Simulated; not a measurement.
Dislocation cores: BP (zinc blende), 30 degree partial dipole on the glide set

All values below come from PBE (plane waves to 420 eV, PAW).

Two lines of opposite Burgers vector (1.857 Å) along the third cell vector, in a periodic array with alternating signs; 192 atoms, 2 lattice period(s) along the line, lines started 11.141 Å apart from the isotropic elastic field, cell sheared by the plastic strain and held. Neutral cell. Start: start 0.1 of the period along x, slip sign +1, 2 period. k-points: Γ-centred 1×1×4 mesh; occupations: Fermi-Dirac, 0.050 eV; spin polarisation not allowed. Scalar-relativistic, no spin-orbit coupling.

The search over starts was small; the energy is an upper bound for this cell.

```yaml
energy over the perfect cell per length of line (core and elastic energy of this array, and the fault between the partials): 0.633 eV/Å
distance_between_the_nearest_two_lines_after_relaxation: 10.0 Å
pressure_of_the_held_cell: 0.47 GPa
place_of_the_lines_against_their_start: within 1.6 Å
number of neighbours within 2.342 Å: 3 for 2 atoms, 4 for 190 atoms
mean B-P distance (least to greatest): 1.970 Å (1.898 to 2.065)
Kohn-Sham gap of the cell on its k-mesh: 1.00 eV
weight_of_the_highest_filled_level_on_the_atoms_near_the_cores: 0.42
weight_of_the_lowest_empty_level_on_the_atoms_near_the_cores: 0.45
```
